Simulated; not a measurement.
Consider a 32-atom cell of Zn(O,S) started in the wurtzite structure, site fractions O 0.500, S 0.500, short-range order +0.50 in the first shell of the mixed sites (0 is random, a negative value favours unlike neighbours), space group P3m1 at the end, an ordered arrangement that its symmetry holds. Its start:

```yaml
crystal:
  lattice:
    - [7.14246, 0.00000, 0.00000]
    - [-3.57123, 6.18555, 0.00000]
    - [0.00000, 0.00000, 11.65021]
  atoms:
    - { symbol: Zn, position: [0.16667, 0.33333, 0.04003] }
    - { symbol: Zn, position: [0.16667, 0.33333, 0.46110] }
    - { symbol: Zn, position: [0.16667, 0.83333, 0.04003] }
    - { symbol: Zn, position: [0.16667, 0.83333, 0.46110] }
    - { symbol: Zn, position: [0.66667, 0.33333, 0.04003] }
    - { symbol: Zn, position: [0.66667, 0.33333, 0.46110] }
    - { symbol: Zn, position: [0.66667, 0.83333, 0.04003] }
    - { symbol: Zn, position: [0.66667, 0.83333, 0.46110] }
    - { symbol: Zn, position: [0.33333, 0.16667, 0.25285] }
    - { symbol: Zn, position: [0.33333, 0.16667, 0.74784] }
    - { symbol: Zn, position: [0.33333, 0.66667, 0.25285] }
    - { symbol: Zn, position: [0.33333, 0.66667, 0.74784] }
    - { symbol: Zn, position: [0.83333, 0.16667, 0.25285] }
    - { symbol: Zn, position: [0.83333, 0.16667, 0.74784] }
    - { symbol: Zn, position: [0.83333, 0.66667, 0.25285] }
    - { symbol: Zn, position: [0.83333, 0.66667, 0.74784] }
    - { symbol: O, position: [0.16667, 0.33333, 0.21156] }
    - { symbol: S, position: [0.16667, 0.33333, 0.66382] }
    - { symbol: O, position: [0.16667, 0.83333, 0.21156] }
    - { symbol: S, position: [0.16667, 0.83333, 0.66382] }
    - { symbol: O, position: [0.66667, 0.33333, 0.21156] }
    - { symbol: S, position: [0.66667, 0.33333, 0.66382] }
    - { symbol: O, position: [0.66667, 0.83333, 0.21156] }
    - { symbol: S, position: [0.66667, 0.83333, 0.66382] }
    - { symbol: O, position: [0.33333, 0.16667, 0.42154] }
    - { symbol: S, position: [0.33333, 0.16667, 0.95326] }
    - { symbol: O, position: [0.33333, 0.66667, 0.42154] }
    - { symbol: S, position: [0.33333, 0.66667, 0.95326] }
    - { symbol: O, position: [0.83333, 0.16667, 0.42154] }
    - { symbol: S, position: [0.83333, 0.16667, 0.95326] }
    - { symbol: O, position: [0.83333, 0.66667, 0.42154] }
    - { symbol: S, position: [0.83333, 0.66667, 0.95326] }
```

The mixing enthalpy is taken against the end members in the wurtzite type (which need not be the stable form of ZnS), relaxed in the same cell and mesh.

The numbers are results of PBE (plane waves to 420 eV, PAW), not measurements. No spin–orbit coupling; PBE gaps are too small against experiment. Its k-point mesh 4×4×2, Fermi–Dirac width 0.01 eV.

```json
[
 {"end member": "ZnO", "weight": "0.500", "volume per atom (Å³)": "12.33", "PBE gap (eV)": "0.74"},
 {"end member": "ZnS", "weight": "0.500", "volume per atom (Å³)": "20.18", "PBE gap (eV)": "2.08"}
]
```

Predict the alloy's volume, bond lengths, mixing enthalpy and gap.


- volume per atom: 16.05 Å³
- O–Zn bonds: 2.091 Å on average, from 1.973 to 2.128 (32)
- S–Zn bonds: 2.295 Å on average, from 2.274 to 2.360 (32)
- mixing enthalpy per site of the mixed sublattice: 242 meV
- departure of the mean lattice parameter from Vegard's line: +0.3 %
- PBE gap over the mesh and listed points off it: closed or nearly so
